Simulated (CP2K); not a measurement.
## Short convergence ladders for a (001) slab of MoIr (cut from a parent of space group no. 51; 4 atoms in the cell)

```xyz
4
Lattice="4.4592 0.0000 0.0000 0.0000 2.7692 0.0000 0.0000 0.0000 17.1826" Properties=species:S:1:pos:R:3 pbc="T T T"
Mo     1.1148     0.0000    10.1826
Mo     3.3444     0.0000     7.0000
Ir     1.1148     1.3846     7.7409
Ir     3.3444     1.3846     9.4417
```

Base method: PBEsol, GPW, DZVP-MOLOPT-SR-GTH basis, GTH-PBE potentials (GTH_POTENTIALS) (CP2K).

Base settings: CUTOFF = 500 Ry; REL_CUTOFF = 50 Ry; SMEAR/METHOD = FERMI_DIRAC; ELECTRONIC_TEMPERATURE = 1160.45 K; KPOINTS/SCHEME = MONKHORST-PACK 4 6 1; GAMMA_CENTERED = T; XC_FUNCTIONAL = PBE:PBESOL; Mo/BASIS_SET = DZVP-MOLOPT-SR-GTH-q14; Mo/POTENTIAL = GTH-PBE-q14; Ir/BASIS_SET = DZVP-MOLOPT-SR-GTH-q17.

**The vacuum**

The mesh stays at the base's, so the ladder's end is converged at best in this setting alone.

Only quantities that move along the ladder and can be compared are tabulated; forces are left out, as grid noise moves with the cell.

| vacuum between outermost atoms (Å) | free energy less the last step's (meV/atom) |
|---|---|
| 3.0 | -499.20 |
| 4.0 | -145.58 |
| 5.0 | -28.56 |
| 6.0 | -2.43 |
| 7.0 | 0.75 |
| 8.0 | 0.63 |
| 10.0 | 0.08 |
| 12.0 | 0.01 |
| 14.0 | 0.00 |
| 17.0 | 0.00 |
| 20.0 | 0.01 |
| 25.0 | 0.00 |
| 30.0 | 0.00 |

Smallest vacuum between outermost atoms (Å) that holds the free energy within 1 meV/atom of the last step, with all finer ones: 7.0; the step before is off by 2.4 meV/atom.

**The k-point mesh**

Moved along: GAMMA_CENTERED.

Only quantities that move along the ladder and can be compared are tabulated.

| KPOINTS/SCHEME | free energy less the last step's (meV/atom) | largest difference of a force vector from the last step's (eV/Å) |
|---|---|---|
| MONKHORST-PACK 2 2 1 | 127.73 | 1.158 |
| MONKHORST-PACK 2 3 1 | -17.80 | 0.378 |
| MONKHORST-PACK 2 4 1 | -47.03 | 0.485 |
| MONKHORST-PACK 3 4 1 | -17.81 | 0.215 |
| MONKHORST-PACK 3 5 1 | 4.05 | 0.160 |
| MONKHORST-PACK 4 6 1 | -0.50 | 0.064 |
| MONKHORST-PACK 5 7 1 | -3.45 | 0.042 |
| MONKHORST-PACK 6 9 1 | 3.29 | 0.036 |
| MONKHORST-PACK 6 10 1 | 2.43 | 0.004 |
| MONKHORST-PACK 8 12 1 | 0.68 | 0.009 |
| MONKHORST-PACK 9 14 1 | 0.26 | 0.004 |
| MONKHORST-PACK 10 16 1 | 0.16 | 0.003 |
| MONKHORST-PACK 12 19 1 | 0.10 | 0.003 |
| MONKHORST-PACK 14 22 1 | -0.03 | 0.003 |
| MONKHORST-PACK 16 26 1 | 0.00 | 0.000 |

Coarsest KPOINTS/SCHEME that holds the free energy within 5 meV/atom of the last step, with all finer ones: MONKHORST-PACK 3 5 1; the step before is off by 18 meV/atom.

Coarsest KPOINTS/SCHEME that holds the forces within 0.01 eV/Å of the last step, with all finer ones: MONKHORST-PACK 6 10 1; the step before is off by 0.036 eV/Å.

**The cutoff of the density grid**

The mesh stays at the base's, so the ladder's end is converged at best in this setting alone.

Only quantities that move along the ladder and can be compared are tabulated.

```tsv
CUTOFF	largest difference of a force vector from the last step's (eV/Å)
250 Ry	0.013
300 Ry	0.002
350 Ry	0.004
420 Ry	0.002
500 Ry	0.000
600 Ry	0.001
750 Ry	0.000
1000 Ry	0.000
```

Coarsest CUTOFF that holds the forces within 0.01 eV/Å of the last step, with all finer ones: 300 Ry; the step before is off by 0.013 eV/Å.

On the base run: the starting cell comes from a database of computed structures (which also holds hypothetical and non-ambient phases and stackings), without a prior relaxation at this level. The slab is cut from that crystal, and its faces are unrelaxed. Its lattice was rescaled by up to half a per cent. Spin polarisation is off. Values carry the incompleteness of an atom-centred basis. The potentials were made for another functional than the one used. In the base run, forces exceed 1 eV/Å. Without a gap this mesh is coarse (it stands for a supercell whose shortest in-plane vector is 17 Å).
